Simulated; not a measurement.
InAgTe2: response to strain

Take InAgTe2 in the chalcopyrite structure (space group I-42d, No. 122) as the base.

```
CELL_PARAMETERS angstrom
     -3.28439     3.28439     6.50155
      3.28439    -3.28439     6.50155
      3.28439     3.28439    -6.50155
ATOMIC_POSITIONS crystal
  Ag 0.75000 0.25000 0.50000
  Ag 0.00000 0.00000 0.00000
  In 0.25000 0.75000 0.50000
  In 0.50000 0.50000 0.00000
  Te 0.11941 0.12500 0.49441
  Te 0.63059 0.62500 0.50559
  Te 0.37500 0.88059 0.00559
  Te 0.87500 0.36941 0.99441
```

Cartesian axes are those of the cell as printed.

Strains are applied to the cell and any free atomic positions relax; under biaxial strain the out-of-plane vector relaxes too.

Method: PBE (PAW; 420 eV plane waves; spin-orbit coupling left out).

Candidates:
(a) tensor shear ε_xy = +2.18 %
(b) uniaxial strain ε_xx = −5.02 %
(c) biaxial strain +0.84 %, plane normal [001], relaxed out of plane

Notes on the quantities. energy relative to the base: free energy F.

**Question.** Order them by energy relative to the base, lowest first.

**Answer.** (c) biaxial strain +0.84 %, plane normal [001], relaxed out of plane (+0.6 meV/atom), (a) tensor shear ε_xy = +2.18 % (+3.9 meV/atom), (b) uniaxial strain ε_xx = −5.02 % (+14 meV/atom)

Whether these cells are dynamically stable was not tested. The final runs are not spin-polarised.
